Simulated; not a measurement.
Starting structure for the (331) surface of diamond, no caps (bottom of the slab: built like the top, H on every dangling bond, free).

```
CELL_PARAMETERS angstrom
      5.05093     0.00000     0.00000
      1.26273     5.50413     0.00000
      0.00000     0.00000    25.50000
ATOMIC_POSITIONS crystal
  C  0.13158 0.47368 0.35586
  C  0.63158 0.47368 0.35586
  C  0.84211 0.63158 0.36390
  C  0.34211 0.63158 0.36390
  C  0.97368 0.10526 0.38800
  C  0.47368 0.10526 0.38800
  C  0.68421 0.26316 0.39603
  C  0.18421 0.26316 0.39603
  C  0.81579 0.73684 0.42013
  C  0.31579 0.73684 0.42013
  C  0.52632 0.89474 0.42816
  C  0.02632 0.89474 0.42816
  C  0.65789 0.36842 0.45226
  C  0.15789 0.36842 0.45226
  C  0.36842 0.52632 0.46030
  C  0.86842 0.52632 0.46030
  C  0.50000 0.00000 0.48439
  C  0.00000 0.00000 0.48439
  C  0.21053 0.15789 0.49243
  C  0.71053 0.15789 0.49243
  C  0.34211 0.63158 0.51653
  C  0.84211 0.63158 0.51653
  C  0.05263 0.78947 0.52456
  C  0.55263 0.78947 0.52456
  C  0.18421 0.26316 0.54866
  C  0.68421 0.26316 0.54866
  C  0.89474 0.42105 0.55669
  C  0.39474 0.42105 0.55669
  C  0.02632 0.89474 0.58079
  C  0.52632 0.89474 0.58079
  C  0.73684 0.05263 0.58883
  C  0.23684 0.05263 0.58883
  C  0.86842 0.52632 0.61292
  C  0.36842 0.52632 0.61292
  C  0.57895 0.68421 0.62096
  C  0.07895 0.68421 0.62096
  C  0.71053 0.15789 0.64506
  C  0.21053 0.15789 0.64506
  C  0.42105 0.31579 0.65309
  C  0.92105 0.31579 0.65309
  C  0.55263 0.78947 0.67719
  C  0.05263 0.78947 0.67719
  C  0.26316 0.94737 0.68522
  C  0.76316 0.94737 0.68522
  H  0.15081 0.39677 0.31478
  H  0.65081 0.39677 0.31478
  H  0.80365 0.78540 0.33455
  H  0.30365 0.78540 0.33455
  H  0.99291 0.02835 0.34691
  H  0.49291 0.02835 0.34691
```

These are PBE (plane waves to 420 eV, PAW) values and carry that method's errors.

Slab: 50 atoms, 9.4 Å thick at the start with caps and adatoms (thin: gaps and levels are the slab's own); k 5x4x1, smearing 0.025 eV, dipole-corrected; 12 atoms held, the rest relaxed; start symmetry kept, larger cells not searched; no spin (in PBE a spin-polarised start ends 0.09 eV a cell lower), no spin-orbit, no U. Held atoms (counted from 1): 17, 18, 19, 20, 21, 22, 23, 24, 25, 26, 27, 28.

**Question.** Which atoms move most when this structure relaxes, how far, and what energy is gained?

**Answer.** the energy falls by 4.15 eV; 2 C–C bonds broke. In PBE it lies 0.04 eV a 1x1 cell over the lowest computed structure of the same composition (no caps, spin-polarised start). Moves over a fifth of the largest (Å, atoms counted from 1):

```tsv
atom	Δx	Δy	Δz
C37	0.00	0.38	0.60
C38	0.00	0.38	0.60
C41	0.00	0.31	-0.15
C42	0.00	0.31	-0.15
C43	0.00	0.10	-0.16
C44	0.00	0.10	-0.16
C31	0.00	-0.05	-0.16
C32	0.00	-0.05	-0.16
C39	0.00	0.12	0.09
C40	0.00	0.12	0.09
```

Path of the relaxation:

```tsv
step	E − E_final (eV)	largest force component (eV/Å)
1	4.149	5.073
2	1.790	2.982
4	0.611	0.741
5	0.363	0.493
7	0.071	0.532
8	0.017	0.368
11	0.001	0.059
12	0.000	0.020
```
